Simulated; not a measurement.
# AlCr2 (space group I4/mmm, No. 139; computed without magnetism; a cell from a computed database, its experimental status unchecked)

Space group I4/mmm (No. 139); a = 2.922 Å, b = 2.922 Å, c = 8.574 Å, α = 90.00°, β = 90.00°, γ = 90.00°

| atom | site | symmetry | x | y | z |
|---|---|---|---|---|---|
| Al | 2a | 4/mmm | 0.0000 | 0.0000 | 0.0000 |
| Cr | 4e | 4mm | 0.0000 | 0.0000 | 0.3153 |
(The calculation used a cell of 3 atoms; values per cell refer to that cell.)

Level of theory: PBEsol (plane waves to 420 eV, PAW, scalar-relativistic without spin-orbit coupling). Settings: 19×19×19 k-points, 0.05 eV Fermi–Dirac smearing.

| Item | Value |
|---|---|
| Volume per atom | 12.21 Å³ |
| Density | 5.94 g/cm³ |
| Band gap | zero |
| Total energy | -2407.761 eV/atom (σ→0; compares only within this code and set-up) |

Stability against distortions was not tested. Parallel starting moments on Cr died away. Antiferromagnetic order, which the real compound Cr2Al shows, was not tried, so the non-magnetic state here need not be the ground state. All final runs are without spin polarisation.

The program is an electronic-structure code.
